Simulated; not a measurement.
Al (fcc), Σ5 (310) [001] symmetric tilt. One Li atom replaces one Al atom in a bicrystal of 28 atoms (one solute to 26 Å² of one boundary, a high coverage); atoms relaxed, cell held. Energies count from the site farthest from both boundaries, which lies only 4.3 Å away; negative means that the solute is drawn to the site. The cell is neutral. k-points: Γ-centred 5×8×2 mesh; occupations: Fermi-Dirac, 0.10 eV; spin polarisation not allowed. Scalar-relativistic, no spin-orbit coupling.

Sites tried, by distance from the nearest boundary plane (Å): 0.00, 0.00, 1.30, 1.79.

**Question.** Does Li segregate by PBE, and with what energy at each site?

**Answer.** 0.00 Å: -0.21 eV; 0.00 Å: 0.09 eV; 1.30 Å: 0.05 eV; 1.79 Å: -0.03 eV. The most favoured site tried binds it by 0.21 eV.
